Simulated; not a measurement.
Cell and atoms of amorphous Ti10Al12O38: The frame is taken from the quench, at a set temperature of 300 K (mean kinetic temperature of the stretch 322 K), run with the CHGNet potential and a short-range wall. O atoms were pushed apart under 1.9 Å during the dynamics, to hinder bonds among them. The volume is set by the preparation, not predicted. It is a model cell: composition and starting density were chosen by hand, and all elements were melted together. The stretch lasted under a few ps.

```
Al6Ti5O19
1.0
    8.90912     0.00000     0.00000
    0.00000     8.90912     0.00000
    0.00000     0.00000     8.90912
Ti Al O
10 12 38
Direct
  0.13587   0.49002   0.27340
  0.68855   0.56512   0.94559
  0.66248   0.78313   0.65402
  0.53654   0.84740   0.34829
  0.40072   0.06769   0.09131
  0.43769   0.24071   0.72159
  0.09300   0.20070   0.68813
  0.30352   0.83829   0.81397
  0.04765   0.06655   0.21933
  0.95155   0.54910   0.64817
  0.01512   0.74044   0.01021
  0.87091   0.27480   0.40100
  0.39784   0.43697   0.10273
  0.93790   0.76478   0.34801
  0.25650   0.96138   0.47716
  0.33276   0.57867   0.51799
  0.63392   0.44706   0.50162
  0.19885   0.49404   0.85372
  0.95475   0.93888   0.59155
  0.77870   0.10991   0.81989
  0.74290   0.90810   0.09691
  0.69975   0.25433   0.14101
  0.75421   0.83908   0.29208
  0.36034   0.00206   0.31387
  0.36258   0.35878   0.86616
  0.96769   0.15601   0.83038
  0.51020   0.57440   0.02866
  0.52582   0.79039   0.79742
  0.19974   0.12975   0.10566
  0.20134   0.46999   0.06837
  0.15574   0.91342   0.66023
  0.59001   0.93355   0.50947
  0.33796   0.49004   0.32146
  0.85202   0.14386   0.24020
  0.67973   0.34021   0.33861
  0.53866   0.91202   0.13813
  0.74164   0.57184   0.74037
  0.88701   0.74881   0.54667
  0.38866   0.04228   0.88538
  0.80069   0.94451   0.72053
  0.45407   0.41171   0.58362
  0.97849   0.92173   0.10515
  0.28852   0.63942   0.73022
  0.58552   0.64719   0.47929
  0.49083   0.25821   0.12857
  0.77669   0.40809   0.02363
  0.11192   0.39501   0.69640
  0.05615   0.93033   0.39831
  0.00901   0.64384   0.19882
  0.63677   0.20878   0.73417
  0.34369   0.77410   0.47005
  0.80347   0.74539   0.99525
  0.02557   0.60537   0.85837
  0.71696   0.08991   0.00865
  0.94835   0.13956   0.53899
  0.05356   0.31536   0.31462
  0.20507   0.80182   0.98376
  0.82898   0.41802   0.54140
  0.10071   0.58842   0.47567
  0.28051   0.14343   0.58025
```

Computed with PBE, scalar-relativistic without spin-orbit coupling (plane waves to 420 eV, PAW). Sampling: the zone centre alone; Fermi-Dirac width 0.02 eV; no spin polarisation.

Problem. What static pressure (without the ions' kinetic part) does the frame have on this sampling and cutoff?

Solution. 0.60 GPa

Problem. Predict the force on each atom.

Solution. 
```json
[
 {"atom": "Ti1", "Fx": "0.23", "Fy": "0.57", "Fz": "0.07"},
 {"atom": "Ti2", "Fx": "1.71", "Fy": "1.47", "Fz": "-0.04"},
 {"atom": "Ti3", "Fx": "-0.93", "Fy": "-0.33", "Fz": "-0.51"},
 {"atom": "Ti4", "Fx": "-2.05", "Fy": "-1.68", "Fz": "0.42"},
 {"atom": "Ti5", "Fx": "-0.57", "Fy": "0.16", "Fz": "0.90"},
 {"atom": "Ti6", "Fx": "0.27", "Fy": "-0.08", "Fz": "-0.81"},
 {"atom": "Ti7", "Fx": "0.17", "Fy": "-2.39", "Fz": "-1.70"},
 {"atom": "Ti8", "Fx": "-0.01", "Fy": "-0.63", "Fz": "-0.13"},
 {"atom": "Ti9", "Fx": "0.33", "Fy": "1.14", "Fz": "-0.15"},
 {"atom": "Ti10", "Fx": "0.25", "Fy": "1.83", "Fz": "0.09"},
 {"atom": "Al11", "Fx": "-0.89", "Fy": "-0.65", "Fz": "0.84"},
 {"atom": "Al12", "Fx": "-0.11", "Fy": "-0.43", "Fz": "-0.51"},
 {"atom": "Al13", "Fx": "-0.71", "Fy": "-0.80", "Fz": "0.95"},
 {"atom": "Al14", "Fx": "-0.23", "Fy": "-0.51", "Fz": "-0.71"},
 {"atom": "Al15", "Fx": "0.47", "Fy": "-1.41", "Fz": "0.42"},
 {"atom": "Al16", "Fx": "0.17", "Fy": "0.99", "Fz": "0.47"},
 {"atom": "Al17", "Fx": "-0.99", "Fy": "1.24", "Fz": "-0.58"},
 {"atom": "Al18", "Fx": "1.09", "Fy": "1.08", "Fz": "0.87"},
 {"atom": "Al19", "Fx": "0.83", "Fy": "-0.55", "Fz": "0.26"},
 {"atom": "Al20", "Fx": "-0.76", "Fy": "0.17", "Fz": "1.22"},
 {"atom": "Al21", "Fx": "0.07", "Fy": "0.02", "Fz": "0.82"},
 {"atom": "Al22", "Fx": "0.30", "Fy": "0.28", "Fz": "0.14"},
 {"atom": "O23", "Fx": "1.14", "Fy": "-0.57", "Fz": "-0.61"},
 {"atom": "O24", "Fx": "0.18", "Fy": "0.30", "Fz": "-0.64"},
 {"atom": "O25", "Fx": "-0.64", "Fy": "-0.04", "Fz": "-0.02"},
 {"atom": "O26", "Fx": "0.75", "Fy": "0.23", "Fz": "0.92"},
 {"atom": "O27", "Fx": "-0.39", "Fy": "0.25", "Fz": "0.49"},
 {"atom": "O28", "Fx": "0.24", "Fy": "0.38", "Fz": "-0.68"},
 {"atom": "O29", "Fx": "-0.13", "Fy": "0.08", "Fz": "0.02"},
 {"atom": "O30", "Fx": "0.54", "Fy": "-0.07", "Fz": "-1.18"},
 {"atom": "O31", "Fx": "-1.20", "Fy": "0.50", "Fz": "1.21"},
 {"atom": "O32", "Fx": "0.85", "Fy": "1.26", "Fz": "2.14"},
 {"atom": "O33", "Fx": "0.34", "Fy": "0.14", "Fz": "-0.75"},
 {"atom": "O34", "Fx": "-0.39", "Fy": "0.59", "Fz": "0.40"},
 {"atom": "O35", "Fx": "0.67", "Fy": "-0.52", "Fz": "-0.65"},
 {"atom": "O36", "Fx": "0.50", "Fy": "-0.47", "Fz": "-0.58"},
 {"atom": "O37", "Fx": "-0.03", "Fy": "1.00", "Fz": "-0.67"},
 {"atom": "O38", "Fx": "-0.14", "Fy": "-0.52", "Fz": "0.31"},
 {"atom": "O39", "Fx": "-0.30", "Fy": "-0.11", "Fz": "-1.01"},
 {"atom": "O40", "Fx": "0.21", "Fy": "-1.08", "Fz": "-0.07"},
 {"atom": "O41", "Fx": "-0.01", "Fy": "-0.54", "Fz": "0.32"},
 {"atom": "O42", "Fx": "-0.93", "Fy": "-0.25", "Fz": "-0.51"},
 {"atom": "O43", "Fx": "0.00", "Fy": "-0.91", "Fz": "0.09"},
 {"atom": "O44", "Fx": "0.86", "Fy": "-0.39", "Fz": "0.24"},
 {"atom": "O45", "Fx": "0.20", "Fy": "-0.03", "Fz": "-0.33"},
 {"atom": "O46", "Fx": "-0.46", "Fy": "-1.25", "Fz": "0.74"},
 {"atom": "O47", "Fx": "-0.44", "Fy": "1.40", "Fz": "-0.12"},
 {"atom": "O48", "Fx": "0.27", "Fy": "-0.40", "Fz": "-0.80"},
 {"atom": "O49", "Fx": "-0.62", "Fy": "1.16", "Fz": "0.40"},
 {"atom": "O50", "Fx": "-1.13", "Fy": "0.87", "Fz": "-0.57"},
 {"atom": "O51", "Fx": "-0.03", "Fy": "0.84", "Fz": "-0.70"},
 {"atom": "O52", "Fx": "-0.78", "Fy": "-0.58", "Fz": "-0.39"},
 {"atom": "O53", "Fx": "-0.71", "Fy": "-0.50", "Fz": "-1.13"},
 {"atom": "O54", "Fx": "0.14", "Fy": "-0.04", "Fz": "-0.60"},
 {"atom": "O55", "Fx": "0.29", "Fy": "0.64", "Fz": "0.83"},
 {"atom": "O56", "Fx": "-0.72", "Fy": "-0.75", "Fz": "0.65"},
 {"atom": "O57", "Fx": "1.07", "Fy": "0.17", "Fz": "-1.11"},
 {"atom": "O58", "Fx": "1.49", "Fy": "-0.19", "Fz": "0.46"},
 {"atom": "O59", "Fx": "0.01", "Fy": "-0.82", "Fz": "0.33"},
 {"atom": "O60", "Fx": "0.63", "Fy": "0.71", "Fz": "1.24"}
]
```
(forces in eV/Å)
